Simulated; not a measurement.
Starting geometry of a relaxation of a model of amorphous Ni₂₄Al₂₄, as a machine-learned potential (CHGNet) left it. It is a model cell: composition and starting density were chosen by hand, and all elements were melted together.

```
CELL_PARAMETERS angstrom
      8.55506     0.00000     0.00000
      0.00000     8.55506     0.00000
      0.00000     0.00000     8.55506
ATOMIC_POSITIONS crystal
  Ni 0.18832 0.34250 0.92632
  Ni 0.66898 0.55950 0.67692
  Ni 0.45716 0.24882 0.91623
  Ni 0.18880 0.88590 0.56651
  Ni 0.21027 0.06085 0.03110
  Ni 0.68354 0.15894 0.08180
  Ni 0.74601 0.00420 0.52223
  Ni 0.30064 0.79007 0.97455
  Ni 0.92652 0.99455 0.14222
  Ni 0.28634 0.17638 0.49424
  Ni 0.26129 0.41729 0.67164
  Ni 0.94711 0.49311 0.01183
  Ni 0.64865 0.74811 0.45836
  Ni 0.03698 0.93051 0.84554
  Ni 0.78190 0.27877 0.58624
  Ni 0.24593 0.73046 0.30917
  Ni 0.71976 0.35587 0.86486
  Ni 0.78426 0.66892 0.20488
  Ni 0.57945 0.21371 0.37576
  Ni 0.09783 0.61777 0.53406
  Ni 0.04800 0.33297 0.48040
  Ni 0.11535 0.27865 0.20066
  Ni 0.50800 0.69641 0.14774
  Ni 0.57102 0.82621 0.74008
  Al 0.96112 0.43220 0.72838
  Al 0.72107 0.07262 0.79811
  Al 0.00474 0.09354 0.61190
  Al 0.73047 0.67791 0.93632
  Al 0.17113 0.00937 0.30493
  Al 0.46409 0.96798 0.50044
  Al 0.62655 0.42939 0.11746
  Al 0.86041 0.78162 0.67361
  Al 0.30365 0.43695 0.39169
  Al 0.85614 0.19972 0.31951
  Al 0.28440 0.07647 0.76355
  Al 0.45078 0.54493 0.86024
  Al 0.26861 0.53242 0.10536
  Al 0.94570 0.82104 0.38723
  Al 0.04118 0.76108 0.08041
  Al 0.51396 0.29967 0.64174
  Al 0.39137 0.67035 0.57071
  Al 0.66469 0.93345 0.24946
  Al 0.14365 0.65575 0.80235
  Al 0.50017 0.96363 0.98606
  Al 0.39157 0.21020 0.18406
  Al 0.00186 0.52175 0.28743
  Al 0.68734 0.48085 0.40976
  Al 0.95303 0.20226 0.96429
```

Computed with PBE, scalar-relativistic without spin-orbit coupling (plane waves to 420 eV, PAW). Sampling: one k-point at (1/4, 1/4, 1/4); Fermi-Dirac width 0.1 eV; no spin polarisation. One k-point is coarse where levels lie close to the Fermi energy, as here: forces can move by some tenths of an eV/Å on a denser mesh. The cell may change its volume, not its shape.

Bonds are counted up to Ni-Ni 3.02 Å, Ni-Al 2.96 Å, Al-Al 3.00 Å.

Task: What does the relaxation do?

Result: The energy falls by 7 meV/atom in 16 steps, and the largest force component goes from 0.39 to 0.019 eV/Å. The calculation finished and met its thresholds. The volume changes by +1.2 %, to 633.9 Å³ (the energy change holds a step of up to some meV/atom where a fresh plane-wave basis is taken at the new cell). Stress components of up to 3.2 GPa stay. Mean coordination at one set of cut-offs (metal atoms count anions alone where O, N, F or Cl are present): Ni 10.75 to 10.58, Al 10.50 to 10.42.

Task: Which 6 atoms move most, and how (Å, apart from the cell's own change and a common shift)?

Result: 
```json
[
 {"atom": "Ni8", "dx": "-0.47", "dy": "0.27", "dz": "0.57"},
 {"atom": "Al39", "dx": "-0.47", "dy": "-0.13", "dz": "-0.19"},
 {"atom": "Ni5", "dx": "0.08", "dy": "0.31", "dz": "-0.14"},
 {"atom": "Al43", "dx": "0.24", "dy": "0.24", "dz": "0.02"},
 {"atom": "Al29", "dx": "0.20", "dy": "-0.11", "dz": "-0.18"},
 {"atom": "Ni9", "dx": "0.27", "dy": "0.06", "dz": "-0.03"}
]
```
